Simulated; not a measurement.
System: SnO₂ (within 0.1 Å of P4₂/mnm, No. 136, 6 atoms in the cell; start mp-550172). Method: PBE-D3(BJ) (plane waves, PAW).

Numerical settings: plane-wave cutoff 500 eV, 8×8×12 k mesh (along the axes of the cell as run), Fermi–Dirac smearing 0.05 eV, scalar-relativistic PAW data made under PBE.

Cell (relaxed at this level):

```
CELL_PARAMETERS angstrom
      4.79353     0.00000     0.00000
      0.00000     4.79521     0.00000
      0.00000     0.00000     3.22942
ATOMIC_POSITIONS crystal
  Sn 0.50000 0.50000 0.50000
  Sn 0.00000 0.00000 0.00000
  O  0.30599 0.30648 0.00000
  O  0.69401 0.69352 0.00000
  O  0.80599 0.19352 0.50000
  O  0.19401 0.80648 0.50000
```

**Question.** Predict the band gap.

**Answer.** 
* **band gap**: 0.84 eV (on the SCF k mesh)

Spin–orbit coupling is not included.

Computed values are for the static lattice.

Cost on a shared machine: about 90 core-seconds (a rough figure).

A start named mp-… is a Materials Project structure, which need not be a measured phase.

The program is a quantum-chemistry and plane-wave code.
